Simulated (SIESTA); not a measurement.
SIESTA 5.4.2, DFT, PBE, numerical atomic orbitals DZP, PseudoDojo PBE standard norm-conserving (rewritten from UPF to PSML): Cs3Bi (from the phase in space group 225, mp-635413), 4 atoms. Basis and mesh were picked for this test and aren't claimed converged.

```yaml
cell: 6.64, 6.64, 6.64 Å; 60, 60, 60°
task: scf
k mesh: 4×4×4
PAO.BasisSize: DZP
PAO.EnergyShift: 0.01 Ry
MeshCutoff: 300 Ry
ElectronicTemperature: 1000 K
MaxSCFIterations: 200
SCF.DM.Tolerance: 0.0001
Diag.ParallelOverK: true
SolutionMethod: diagon (default)
Diag.Algorithm: Divide-and-Conquer (default)
SCF.H.Tolerance: 0.001 eV (default)
k-points: 44
basis_orbitals: 45
electrons: 42
real_space_mesh: 60×60×60
```

Settings of this run: SCF.Mixer.Method = linear, SCF.Mixer.Weight = 0.1, SCF.Mixer.History = 6, SCF.Mix = Hamiltonian, SCF.Mixer.Restart = 0; 2 ranks.

| iteration | FreeEng (eV) | dDmax | dHmax (eV) |
|---|---|---|---|
| 1 | -4129.274710 | 0.645318 | 4.668410 |
| 2 | -4130.002501 | 0.041619 | 3.500571 |
| 3 | -4130.464927 | 0.044865 | 2.882483 |
| 4 | -4130.754835 | 0.043282 | 2.373016 |
| 5 | -4130.932900 | 0.038519 | 1.956908 |
| 6 | -4131.040283 | 0.032229 | 1.620556 |
| 7 | -4131.105421 | 0.026249 | 1.348868 |
| 8 | -4131.145881 | 0.021294 | 1.128040 |
| 9 | -4131.171694 | 0.017297 | 0.947332 |
| 10 | -4131.188589 | 0.014076 | 0.798596 |
| 11 | -4131.199916 | 0.011480 | 0.675547 |
| 12 | -4131.207682 | 0.009388 | 0.573265 |
| 13 | -4131.213114 | 0.007702 | 0.487866 |
| 14 | -4131.216979 | 0.006340 | 0.416264 |
| … | … | … | … |
| 33 | -4131.227782 | 0.000254 | 0.045129 |
| 34 | -4131.227795 | 0.000222 | 0.039723 |
| 35 | -4131.227805 | 0.000195 | 0.034960 |
| 36 | -4131.227813 | 0.000170 | 0.030766 |
| 37 | -4131.227819 | 0.000149 | 0.027074 |
| 38 | -4131.227823 | 0.000131 | 0.023824 |
| 39 | -4131.227826 | 0.000114 | 0.020965 |
| 40 | -4131.227829 | 0.000100 | 0.018450 |
| … | … | … | … |
| 57 | -4131.227837 | 0.000011 | 0.002141 |
| 58 | -4131.227838 | 0.000010 | 0.001889 |
| 59 | -4131.227838 | 0.000008 | 0.001667 |
| 60 | -4131.227838 | 0.000007 | 0.001471 |
| 61 | -4131.227838 | 0.000006 | 0.001299 |
| 62 | -4131.227838 | 0.000006 | 0.001147 |
| 63 | -4131.227838 | 0.000005 | 0.001012 |
| 64 | -4131.227838 | 0.000004 | 0.000894 |

It converged after 64 SCF iterations.

Task: Which change of one setting makes this cycle converge in far fewer steps?

Result: Several could match; the one computed here: SCF.Mixer.Method = Broyden (15 SCF iterations), all else kept. With more settings changed, the fewest of all runs of this system: SCF.Mixer.Method = Pulay, SCF.Mixer.Weight = 0.8, SCF.Mixer.Variant = stable (default) (7). The first change moves the result by: energy under 0.001 meV/atom, pressure under 0.001 GPa. Counts are of single runs.
